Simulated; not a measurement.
Consider CoSi (space group P2_13, No. 198; non-magnetic).

```xyz
8
Lattice="4.3831 0.0000 0.0000 0.0000 4.3831 0.0000 0.0000 0.0000 4.3831" Properties=species:S:1:pos:R:3 pbc="T T T"
Co     0.6383     0.6383     0.6383
Co     2.8298     1.5532     3.7448
Co     3.7448     2.8298     1.5532
Co     1.5532     3.7448     2.8298
Si     3.6978     3.6978     3.6978
Si     1.5063     2.8768     0.6852
Si     0.6852     1.5063     2.8768
Si     2.8768     0.6852     1.5063
```

Cartesian axes are those of the cell as printed.

Level of theory: r2SCAN (PAW; 500 eV plane waves; no SOC).

Base values:

| Item | Value |
|---|---|
| Pressure | 0.0 GPa |
| Band gap | zero |
| Shortest interatomic distance | 229.2 pm |

Modification: the cell is compressed by 4.59 % along z with no lateral relaxation, atoms relaxed at fixed cell.

Problem. What does the calculation give for the pressure after the change?

Solution. The pressure (mean of the normal stresses, compression positive) goes from zero to 13.5 GPa.

Problem. What happens to the band gap?

Solution. The band gap remains zero.

Problem. Estimate the effect on the shortest interatomic distance.

Solution. The shortest interatomic distance shrinks by 5.7 pm (229.2 pm → 223.5 pm).

The changed cell carries an imposed strain; the base cell is relaxed. Stability against distortions was not tested. Seeded moments were not kept for the base. All final runs are without spin polarisation. CoSi is a semimetal, so its zero gap is a property of the material.
